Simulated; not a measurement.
Consider this model of liquid or glassy (it is in mid-quench) Ti₂₀O₃₈. The frame is taken from the quench, at a set temperature of 1170 K (mean kinetic temperature of the ramp that ends there 1531 K), run with the CHGNet potential and a short-range wall. O atoms were pushed apart under 1.9 Å during the dynamics, to hinder bonds among them. The volume is set by the preparation, not predicted. It is a model cell: composition and starting density were chosen by hand, and all elements were melted together. Formal charges leave 4 electrons over. Levels lie close to the Fermi energy in this frame, and no moments were tried. The stretch lasted under a few ps.

```
CELL_PARAMETERS angstrom
      9.09231     0.00000     0.00000
      0.00000     9.09231     0.00000
      0.00000     0.00000     9.09231
ATOMIC_POSITIONS crystal
  Ti 0.12511 0.02555 0.88145
  Ti 0.25714 0.60123 0.17447
  Ti 0.73538 0.25826 0.02865
  Ti 0.34538 0.83249 0.95698
  Ti 0.80893 0.02205 0.81263
  Ti 0.21040 0.50429 0.54803
  Ti 0.18459 0.97158 0.27784
  Ti 0.00863 0.78817 0.48529
  Ti 0.88170 0.43985 0.67326
  Ti 0.34259 0.22028 0.05490
  Ti 0.96414 0.76000 0.01958
  Ti 0.20390 0.29679 0.36426
  Ti 0.87187 0.10378 0.46300
  Ti 0.59230 0.67827 0.15737
  Ti 0.49989 0.00854 0.36269
  Ti 0.43390 0.83506 0.65110
  Ti 0.58372 0.57504 0.51809
  Ti 0.00798 0.36659 0.96556
  Ti 0.89463 0.54328 0.25544
  Ti 0.46968 0.24350 0.66095
  O  0.19257 0.77417 0.21630
  O  0.65629 0.12476 0.74337
  O  0.67771 0.56417 0.31797
  O  0.05555 0.65987 0.60988
  O  0.29716 0.31426 0.56563
  O  0.99188 0.46335 0.41939
  O  0.30064 0.00888 0.05966
  O  0.85862 0.26571 0.57204
  O  0.52977 0.85647 0.83985
  O  0.06966 0.13408 0.38340
  O  0.25768 0.91785 0.77138
  O  0.27389 0.36547 0.19662
  O  0.86541 0.80819 0.85129
  O  0.46781 0.04792 0.57795
  O  0.69863 0.08173 0.33404
  O  0.56826 0.79702 0.48272
  O  0.13092 0.22204 0.03029
  O  0.38542 0.65236 0.66934
  O  0.36712 0.23078 0.82824
  O  0.54093 0.30915 0.03424
  O  0.81364 0.08197 0.00688
  O  0.32317 0.57111 0.39733
  O  0.17294 0.70831 0.93530
  O  0.39991 0.64294 0.04908
  O  0.86767 0.34519 0.13362
  O  0.90914 0.74666 0.29935
  O  0.33831 0.12002 0.31302
  O  0.00197 0.13294 0.78028
  O  0.52244 0.87224 0.16743
  O  0.91283 0.93695 0.57009
  O  0.02568 0.93934 0.06978
  O  0.04497 0.52369 0.11680
  O  0.77015 0.65374 0.05969
  O  0.19389 0.85517 0.45747
  O  0.53314 0.40228 0.57978
  O  0.81091 0.38613 0.86164
  O  0.06166 0.43165 0.77282
  O  0.75528 0.59607 0.61618
```

Method: PBE, scalar-relativistic without spin-orbit coupling (plane waves to 420 eV, PAW). Sampling: the zone centre alone; Fermi-Dirac width 0.1 eV; no spin polarisation. One k-point is coarse where levels lie close to the Fermi energy, as here: forces can move by some tenths of an eV/Å on a denser mesh.

**Question.** What static pressure (without the ions' kinetic part) does the frame have on this sampling and cutoff?

**Answer.** -1.03 GPa

**Question.** Give the DFT forces beside those of the CHGNet potential, and the mean absolute difference of the components.

**Answer.** 
```json
[
 {"atom": "Ti1", "Fx": "0.66", "Fy": "0.62", "Fz": "1.84", "Fx CHGNet": "0.42", "Fy CHGNet": "0.19", "Fz CHGNet": "1.88"},
 {"atom": "Ti2", "Fx": "-1.85", "Fy": "-1.68", "Fz": "0.73", "Fx CHGNet": "-1.92", "Fy CHGNet": "-1.76", "Fz CHGNet": "1.09"},
 {"atom": "Ti3", "Fx": "-3.33", "Fy": "0.68", "Fz": "-1.93", "Fx CHGNet": "-2.60", "Fy CHGNet": "0.64", "Fz CHGNet": "-2.11"},
 {"atom": "Ti4", "Fx": "1.71", "Fy": "-0.74", "Fz": "-0.71", "Fx CHGNet": "1.23", "Fy CHGNet": "-0.45", "Fz CHGNet": "-1.08"},
 {"atom": "Ti5", "Fx": "-0.72", "Fy": "-0.64", "Fz": "-0.36", "Fx CHGNet": "-0.27", "Fy CHGNet": "-0.75", "Fz CHGNet": "-0.69"},
 {"atom": "Ti6", "Fx": "-0.31", "Fy": "2.03", "Fz": "1.50", "Fx CHGNet": "-0.16", "Fy CHGNet": "2.60", "Fz CHGNet": "1.86"},
 {"atom": "Ti7", "Fx": "-0.62", "Fy": "-0.30", "Fz": "-0.25", "Fx CHGNet": "-0.46", "Fy CHGNet": "-0.55", "Fz CHGNet": "-0.35"},
 {"atom": "Ti8", "Fx": "-0.14", "Fy": "-0.75", "Fz": "-1.30", "Fx CHGNet": "-0.14", "Fy CHGNet": "-0.05", "Fz CHGNet": "-2.12"},
 {"atom": "Ti9", "Fx": "0.26", "Fy": "0.41", "Fz": "0.39", "Fx CHGNet": "0.45", "Fy CHGNet": "0.50", "Fz CHGNet": "-0.07"},
 {"atom": "Ti10", "Fx": "1.57", "Fy": "0.33", "Fz": "-1.85", "Fx CHGNet": "1.65", "Fy CHGNet": "0.19", "Fz CHGNet": "-1.84"},
 {"atom": "Ti11", "Fx": "0.38", "Fy": "-0.33", "Fz": "-1.69", "Fx CHGNet": "0.34", "Fy CHGNet": "-0.80", "Fz CHGNet": "-1.79"},
 {"atom": "Ti12", "Fx": "-1.05", "Fy": "-1.34", "Fz": "1.91", "Fx CHGNet": "-0.40", "Fy CHGNet": "-1.46", "Fz CHGNet": "1.36"},
 {"atom": "Ti13", "Fx": "-0.75", "Fy": "0.42", "Fz": "-1.29", "Fx CHGNet": "-0.86", "Fy CHGNet": "0.48", "Fz CHGNet": "-0.77"},
 {"atom": "Ti14", "Fx": "1.32", "Fy": "1.56", "Fz": "-0.56", "Fx CHGNet": "1.29", "Fy CHGNet": "1.17", "Fz CHGNet": "-0.34"},
 {"atom": "Ti15", "Fx": "3.56", "Fy": "-1.80", "Fz": "1.21", "Fx CHGNet": "3.50", "Fy CHGNet": "-1.60", "Fz CHGNet": "1.01"},
 {"atom": "Ti16", "Fx": "1.14", "Fy": "1.67", "Fz": "1.09", "Fx CHGNet": "1.43", "Fy CHGNet": "2.07", "Fz CHGNet": "1.24"},
 {"atom": "Ti17", "Fx": "1.06", "Fy": "3.89", "Fz": "-0.95", "Fx CHGNet": "1.19", "Fy CHGNet": "4.07", "Fz CHGNet": "-1.28"},
 {"atom": "Ti18", "Fx": "0.65", "Fy": "1.13", "Fz": "-1.06", "Fx CHGNet": "0.50", "Fy CHGNet": "1.16", "Fz CHGNet": "-0.83"},
 {"atom": "Ti19", "Fx": "-1.32", "Fy": "-0.07", "Fz": "1.70", "Fx CHGNet": "-1.13", "Fy CHGNet": "0.23", "Fz CHGNet": "1.83"},
 {"atom": "Ti20", "Fx": "-1.02", "Fy": "-4.81", "Fz": "2.79", "Fx CHGNet": "-0.53", "Fy CHGNet": "-5.08", "Fz CHGNet": "3.02"},
 {"atom": "O21", "Fx": "0.45", "Fy": "-0.15", "Fz": "-0.54", "Fx CHGNet": "0.17", "Fy CHGNet": "0.23", "Fz CHGNet": "-0.54"},
 {"atom": "O22", "Fx": "1.57", "Fy": "0.06", "Fz": "0.85", "Fx CHGNet": "1.50", "Fy CHGNet": "0.25", "Fz CHGNet": "0.84"},
 {"atom": "O23", "Fx": "-1.21", "Fy": "-0.39", "Fz": "-0.05", "Fx CHGNet": "-1.17", "Fy CHGNet": "-0.45", "Fz CHGNet": "0.03"},
 {"atom": "O24", "Fx": "0.63", "Fy": "-2.14", "Fz": "1.32", "Fx CHGNet": "0.83", "Fy CHGNet": "-2.93", "Fz CHGNet": "1.43"},
 {"atom": "O25", "Fx": "-2.43", "Fy": "-0.04", "Fz": "-1.72", "Fx CHGNet": "-3.11", "Fy CHGNet": "0.26", "Fz CHGNet": "-2.03"},
 {"atom": "O26", "Fx": "1.61", "Fy": "-0.14", "Fz": "-0.72", "Fx CHGNet": "1.23", "Fy CHGNet": "-0.15", "Fz CHGNet": "-0.71"},
 {"atom": "O27", "Fx": "-0.21", "Fy": "0.24", "Fz": "-0.70", "Fx CHGNet": "-0.20", "Fy CHGNet": "0.41", "Fz CHGNet": "-0.43"},
 {"atom": "O28", "Fx": "-0.43", "Fy": "0.09", "Fz": "-0.38", "Fx CHGNet": "-0.51", "Fy CHGNet": "-0.40", "Fz CHGNet": "-0.53"},
 {"atom": "O29", "Fx": "-2.15", "Fy": "-0.68", "Fz": "-0.43", "Fx CHGNet": "-2.17", "Fy CHGNet": "-0.77", "Fz CHGNet": "-0.42"},
 {"atom": "O30", "Fx": "-1.42", "Fy": "-0.47", "Fz": "-0.61", "Fx CHGNet": "-1.11", "Fy CHGNet": "-0.32", "Fz CHGNet": "-0.52"},
 {"atom": "O31", "Fx": "-0.21", "Fy": "0.51", "Fz": "0.50", "Fx CHGNet": "-0.16", "Fy CHGNet": "0.66", "Fz CHGNet": "0.42"},
 {"atom": "O32", "Fx": "1.25", "Fy": "1.62", "Fz": "-1.51", "Fx CHGNet": "0.98", "Fy CHGNet": "1.33", "Fz CHGNet": "-0.90"},
 {"atom": "O33", "Fx": "0.96", "Fy": "1.72", "Fz": "0.54", "Fx CHGNet": "0.92", "Fy CHGNet": "1.83", "Fz CHGNet": "0.53"},
 {"atom": "O34", "Fx": "-0.69", "Fy": "0.13", "Fz": "-2.80", "Fx CHGNet": "-0.83", "Fy CHGNet": "0.05", "Fz CHGNet": "-2.78"},
 {"atom": "O35", "Fx": "-0.18", "Fy": "0.18", "Fz": "1.37", "Fx CHGNet": "-0.48", "Fy CHGNet": "-0.02", "Fz CHGNet": "1.46"},
 {"atom": "O36", "Fx": "-1.63", "Fy": "0.38", "Fz": "0.21", "Fx CHGNet": "-1.65", "Fy CHGNet": "0.44", "Fz CHGNet": "0.16"},
 {"atom": "O37", "Fx": "-0.39", "Fy": "-0.48", "Fz": "-1.45", "Fx CHGNet": "-0.34", "Fy CHGNet": "-0.37", "Fz CHGNet": "-1.28"},
 {"atom": "O38", "Fx": "-0.22", "Fy": "-2.12", "Fz": "-0.88", "Fx CHGNet": "-0.51", "Fy CHGNet": "-2.75", "Fz CHGNet": "-0.93"},
 {"atom": "O39", "Fx": "-0.56", "Fy": "-0.09", "Fz": "1.82", "Fx CHGNet": "-0.67", "Fy CHGNet": "-0.12", "Fz CHGNet": "1.76"},
 {"atom": "O40", "Fx": "-0.69", "Fy": "-0.98", "Fz": "1.38", "Fx CHGNet": "-0.71", "Fy CHGNet": "-0.86", "Fz CHGNet": "1.27"},
 {"atom": "O41", "Fx": "-0.80", "Fy": "-0.70", "Fz": "-1.00", "Fx CHGNet": "-1.05", "Fy CHGNet": "-0.66", "Fz CHGNet": "-0.70"},
 {"atom": "O42", "Fx": "-0.43", "Fy": "-0.35", "Fz": "-1.37", "Fx CHGNet": "-0.36", "Fy CHGNet": "-0.44", "Fz CHGNet": "-1.09"},
 {"atom": "O43", "Fx": "-0.96", "Fy": "1.03", "Fz": "1.08", "Fx CHGNet": "-0.88", "Fy CHGNet": "0.97", "Fz CHGNet": "1.11"},
 {"atom": "O44", "Fx": "3.09", "Fy": "-0.94", "Fz": "0.24", "Fx CHGNet": "3.22", "Fy CHGNet": "-0.80", "Fz CHGNet": "-0.22"},
 {"atom": "O45", "Fx": "0.12", "Fy": "0.67", "Fz": "2.17", "Fx CHGNet": "0.14", "Fy CHGNet": "0.76", "Fz CHGNet": "2.06"},
 {"atom": "O46", "Fx": "0.85", "Fy": "-0.84", "Fz": "0.04", "Fx CHGNet": "0.63", "Fy CHGNet": "-0.93", "Fz CHGNet": "-0.20"},
 {"atom": "O47", "Fx": "0.84", "Fy": "0.48", "Fz": "-0.11", "Fx CHGNet": "0.27", "Fy CHGNet": "0.21", "Fz CHGNet": "-0.38"},
 {"atom": "O48", "Fx": "-1.06", "Fy": "-1.10", "Fz": "0.21", "Fx CHGNet": "-1.09", "Fy CHGNet": "-0.70", "Fz CHGNet": "0.01"},
 {"atom": "O49", "Fx": "0.71", "Fy": "-1.26", "Fz": "1.31", "Fx CHGNet": "0.58", "Fy CHGNet": "-1.18", "Fz CHGNet": "1.33"},
 {"atom": "O50", "Fx": "-1.83", "Fy": "2.20", "Fz": "0.81", "Fx CHGNet": "-1.78", "Fy CHGNet": "2.15", "Fz CHGNet": "0.98"},
 {"atom": "O51", "Fx": "0.83", "Fy": "0.56", "Fz": "-0.08", "Fx CHGNet": "0.94", "Fy CHGNet": "0.88", "Fz CHGNet": "0.14"},
 {"atom": "O52", "Fx": "1.37", "Fy": "1.43", "Fz": "-1.12", "Fx CHGNet": "1.67", "Fy CHGNet": "1.40", "Fz CHGNet": "-1.27"},
 {"atom": "O53", "Fx": "-0.70", "Fy": "-0.05", "Fz": "1.32", "Fx CHGNet": "-1.03", "Fy CHGNet": "-0.09", "Fz CHGNet": "1.45"},
 {"atom": "O54", "Fx": "0.62", "Fy": "2.28", "Fz": "-0.67", "Fx CHGNet": "1.00", "Fy CHGNet": "2.31", "Fz CHGNet": "-0.33"},
 {"atom": "O55", "Fx": "2.11", "Fy": "0.72", "Fz": "-0.65", "Fx CHGNet": "2.17", "Fy CHGNet": "0.79", "Fz CHGNet": "-0.54"},
 {"atom": "O56", "Fx": "-0.05", "Fy": "-0.85", "Fz": "0.48", "Fx CHGNet": "-0.20", "Fy CHGNet": "-0.92", "Fz CHGNet": "0.69"},
 {"atom": "O57", "Fx": "0.28", "Fy": "0.04", "Fz": "0.03", "Fx CHGNet": "0.51", "Fy CHGNet": "0.05", "Fz CHGNet": "0.13"},
 {"atom": "O58", "Fx": "-0.24", "Fy": "-0.82", "Fz": "-0.09", "Fx CHGNet": "-0.25", "Fy CHGNet": "-0.93", "Fz CHGNet": "-0.04"}
]
```
(forces in eV/Å)
Mean absolute difference 0.196 eV/Å against an r.m.s. DFT component of 1.26 eV/Å.
